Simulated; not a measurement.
Several settings converged on MgSe (Fm-3m, 2 atoms in the cell)

```
CELL_PARAMETERS angstrom
      0.00000     2.74365     2.74365
      2.74365     0.00000     2.74365
      2.74365     2.74365     0.00000
ATOMIC_POSITIONS crystal
  Mg 0.00000 0.00000 0.00000
  Se 0.50000 0.50000 0.50000
```

Base method: LDA (PW92), default PAW files made with PBE (plane waves).

Base settings: basis.ecutwfc = 420 eV; kpoints.mp_grid.grid = 8 8 8; hamiltonian.xc = lda; hamiltonian.pseudopotentials = {kind: paw} (the program's default PAW files); scf.occupations.method = fermi_dirac; scf.occupations.width = 0.02 eV.

The count of work is k-points × plane waves × bands × iterations; it is no time. Core times come from one kind of shared machine, to one figure; runs under 30 s give none.

**The force threshold of a relaxation**

On MgSe (I4mm, 2 atoms in the cell): one atom moved by 0.15 angstrom.

In this ladder: relax = atoms.

The mesh stays at the base's, so the ladder's end is converged at best in this setting alone.

Only quantities that move along the ladder and can be compared are tabulated.

```csv
relax.f_tol,free energy less the last step's (meV/atom),largest force left (eV/Å),relaxation steps
0.2 eV/Å,3.73,0.1736,2
0.1 eV/Å,0.00,0.0040,3
0.05 eV/Å,0.00,0.0041,3
0.03 eV/Å,0.00,0.0039,4
0.02 eV/Å,0.00,0.0039,4
0.01 eV/Å,0.00,0.0039,4
0.005 eV/Å,0.00,0.0040,4
0.002 eV/Å,0.00,0.0000,5
0.001 eV/Å,0.00,0.0000,5
```

Coarsest relax.f_tol that holds the largest force left within 0.005 eV/Å of the last step, with all finer ones: 0.1 eV/Å; the step before is off by 0.17 eV/Å.

Coarsest relax.f_tol that holds the free energy within 0.1 meV/atom of the last step, with all finer ones: 0.1 eV/Å; the step before is off by 3.7 meV/atom.

**The size of the supercell around a displaced atom**

On MgSe (Fm-3m, 4 atoms in the cell), and larger cells.

Steps: 2 x 1 x 1 supercell, one Mg atom moved by 0.02 angstrom along z; 2 x 2 x 1 supercell, one Mg atom moved by 0.02 angstrom along z; and so on, with the mesh thinned in proportion.

Only quantities that move along the ladder and can be compared are tabulated.

| atoms | largest change of a force by the displacement (eV/Å) | count of work / last | core time / last (rough) |
|---|---|---|---|
| 4 | 0.0728 | 0.064 | – |
| 8 | 0.0705 | 0.10 | – |
| 16 | 0.0699 | 0.16 | 0.07 |
| 24 | 0.0685 | 0.85 | 0.5 |
| 36 | 0.0670 | 1.0 | 0.5 |
| 54 | 0.0674 | 1.0 | 1 |

Smallest size that holds the largest change of a force by the displacement within 0.005 eV/Å of the last step, with all finer ones: 8, at 0.10 of the last step's count of work; the step before is off by 0.0054 eV/Å.

On the base run: the starting cell has typed, rounded lattice constants, without a prior relaxation at this level. Its lattice was rescaled by up to half a per cent. In the base run, with a pressure of about -3 GPa the cell is away from its equilibrium volume at this level.

Keys are those of the program.
